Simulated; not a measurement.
Band gap of Bi2Te3 (model structure, started from the A-La2O3 type, P-3m1, No. 164, 5 atoms in the cell) at several levels of theory

No measured value is used here.

```csv
level (code),value (eV)
LDA,0.42
PBE+SOC,0.09 (indirect)
PBEsol+SOC,0.08 (indirect)
r²SCAN+SOC,…
HSE06+SOC,0.18 (indirect)
PBE0,…
r²SCAN0,1.60
```

Problem. What belongs in the gaps?

Solution. 
- r²SCAN+SOC, value (eV): 0.14 (indirect)
- PBE0, value (eV): 1.44

Computed values are for a static lattice. Spin–orbit coupling is included only where a level's name says +SOC; with heavier elements it mostly lowers gaps and can invert bands.  Values are at the PBEsol cell. Cutoffs differ between the levels, and the k mesh is 12×12×4 for LDA, PBE, PBEsol and r²SCAN but only 6×6×2 for the hybrids. Such meshes can miss band edges that lie off their points, so the small gaps with spin–orbit coupling are rough, and HSE06's lead over the others there may be partly due to its coarser mesh. The program's density-functional and Hartree–Fock values are scalar-relativistic unless marked +SOC, with PAW data made under PBE.

A model structure was made by putting elements into a prototype or built by hand; it is no filed structure, need not be a known phase, and can be a saddle point held by its symmetry.
